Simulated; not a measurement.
## C: response to strain

The reference is C in the diamond structure (space group Fd-3m, No. 227; a = 3.560 Å). Axes: x, y, z lie along the cube axes.

Strains are applied to the cell and any free atomic positions relax; under biaxial strain the out-of-plane vector relaxes too.

All numbers come from Kohn–Sham DFT with the r2SCAN functional, run with PAW and 500 eV plane waves, no spin-orbit coupling.

Notes on the quantities. energy relative to the base: free energy F; pressure: mean of the normal stresses, compression positive.

| variant | out-of-plane strain | band gap | electron mass | energy relative to the base | pressure |
|---|---|---|---|---|---|
| base | – | 4.36 eV | 1.8 mₑ along k, 0.28 mₑ across (off the special points) | 0 meV/atom | 0.01 GPa |
| biaxial strain −3.00 %, plane normal [001], relaxed out of plane | +0.67 % | 3.97 eV | 1.5 mₑ along k, 0.27 mₑ across (off the special points) | +41 meV/atom | 27.05 GPa |
| biaxial strain −2.50 %, plane normal [001], relaxed out of plane | +0.55 % | 4.04 eV | 1.5 mₑ along k, 0.27 mₑ across (off the special points) | +28 meV/atom | 22.11 GPa |
| biaxial strain −2.00 %, plane normal [001], relaxed out of plane | +0.44 % | 4.11 eV | 1.5 mₑ along k, 0.28 mₑ across (off the special points) | +18 meV/atom | 17.36 GPa |
| biaxial strain −1.50 %, plane normal [001], relaxed out of plane | +0.33 % | 4.17 eV | 1.5 mₑ along k, 0.28 mₑ across (off the special points) | +9.9 meV/atom | 12.77 GPa |
| biaxial strain −1.00 %, plane normal [001], relaxed out of plane | +0.22 % | 4.24 eV | 1.5 mₑ along k, 0.28 mₑ across (off the special points) | +4.3 meV/atom | 8.36 GPa |
| biaxial strain −0.50 %, plane normal [001], relaxed out of plane | +0.11 % | 4.30 eV | 1.5 mₑ along k, 0.28 mₑ across (off the special points) | +1.1 meV/atom | 4.10 GPa |

Masses are band curvatures over ±0.01 Å⁻¹ around the edge, which is located only to the nearest sampled k-point. The step in the mass along k from 1.8 to 1.5 mₑ between the base and the smallest strain reflects this sampling and is no effect of strain. Along k means along the line from Γ to the band edge. Stability against distortions was not tested. k-point labels follow each cell's own Brillouin zone.
